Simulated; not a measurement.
A 95-atom cell of Pb on the Si site + C vacancy in 4H silicon carbide, charge +2, off equilibrium (a step of a relaxation). Level of theory: PBE, PAW (plane waves to 420 eV). 2×2×2 shifted k-points, no spin polarisation. The relaxation began from the geometry relaxed at the charge before, with small random moves.

```
95
Lattice="9.282 0.000 0.000 0.000 10.718 0.000 0.000 0.000 10.129" Properties=species:S:1:pos:R:3 pbc="T T T"
Pb     0.013     0.445     4.909
Si    -0.006    -0.026    10.080
Si     0.007     1.730     2.315
Si     0.005     3.592     7.627
Si     1.551     0.891     7.647
Si     1.716     2.778     5.183
Si     1.552     2.671    10.137
Si     1.540     4.461     2.533
C     -0.009    -0.098     1.841
C     -0.011     0.069     7.130
C      0.002     3.567     9.532
C      1.564     0.896     9.530
C      1.552     2.663     1.903
C      1.557     2.693     7.031
C      1.529     4.463     4.421
Si    -0.006     5.373     5.071
Si    -0.003     5.359    10.128
Si    -0.001     7.137     2.520
Si    -0.014     8.929     7.567
Si     1.545     6.263     7.592
Si     1.533     8.047     5.035
Si     1.549     8.024    10.103
Si     1.582     9.769     2.472
C     -0.004     5.345     1.905
C     -0.002     5.370     6.963
C      0.002     7.148     4.424
C     -0.002     8.902     9.474
C      1.546     6.241     9.495
C      1.550     8.001     1.869
C      1.542     8.054     6.948
C      1.676     9.771     4.341
Si     3.117    -0.001     5.068
Si     3.108    -0.004    10.122
Si     3.095     1.768     2.540
Si     3.113     3.591     7.635
Si     4.639     0.891     7.596
Si     4.638     2.693     5.088
Si     4.636     2.671    10.142
Si     4.640     4.457     2.537
C      3.106    -0.014     1.877
C      3.087     0.018     6.954
C      3.115     1.765     4.449
C      3.104     3.575     9.525
C      4.640     0.895     9.493
C      4.639     2.672     1.904
C      4.638     2.687     6.980
C      4.641     4.463     4.436
Si     3.107     5.368     5.075
Si     3.094     5.358    10.136
Si     3.093     7.128     2.519
Si     3.090     8.934     7.590
Si     4.636     6.264     7.600
Si     4.637     8.028     5.060
Si     4.636     8.037    10.124
Si     4.635     9.810     2.531
C      3.094     5.339     1.901
C      3.091     5.365     6.970
C      3.084     7.136     4.428
C      3.091     8.928     9.495
C      4.638     6.250     9.503
C      4.639     8.023     1.893
C      4.640     8.042     6.956
C      4.638     9.812     4.427
Si     6.160    -0.003     5.050
Si     6.171    -0.002    10.122
Si     6.179     1.762     2.514
Si     6.167     3.595     7.635
Si     7.693     0.907     7.652
Si     7.551     2.771     5.182
Si     7.724     2.677    10.137
Si     7.737     4.459     2.529
C      6.177    -0.009     1.879
C      6.171     0.013     6.970
C      6.152     1.756     4.450
C      6.179     3.576     9.527
C      7.715     0.898     9.535
C      7.720     2.682     1.899
C      7.699     2.708     7.034
C      7.728     4.479     4.442
Si     6.180     5.362     5.073
Si     6.186     5.362    10.136
Si     6.183     7.128     2.526
Si     6.183     8.935     7.590
Si     7.730     6.262     7.593
Si     7.729     8.045     5.067
Si     7.729     8.023    10.107
Si     7.692     9.779     2.463
C      6.183     5.346     1.901
C      6.180     5.369     6.967
C      6.192     7.138     4.429
C      6.189     8.929     9.494
C      7.731     6.240     9.496
C      7.728     8.006     1.871
C      7.729     8.052     6.947
C      7.609     9.787     4.360
```

Which atoms (counted from 1) feel the largest forces, and how much energy is released by the end of this relaxation?


| atom | Fx | Fy | Fz | size (eV/Å) |
|---|---|---|---|---|
| C78 | 0.79 | -0.39 | -0.59 | 1.06 |
| C74 | 0.61 | 0.71 | -0.45 | 1.04 |
| C9 | 0.17 | 0.82 | 0.57 | 1.01 |
| Si64 | -0.28 | -0.80 | 0.54 | 1.00 |
| C77 | 0.39 | -0.49 | 0.74 | 0.97 |
| C79 | 0.44 | -0.78 | -0.12 | 0.90 |
Relaxation lowers the energy by 0.28 eV.
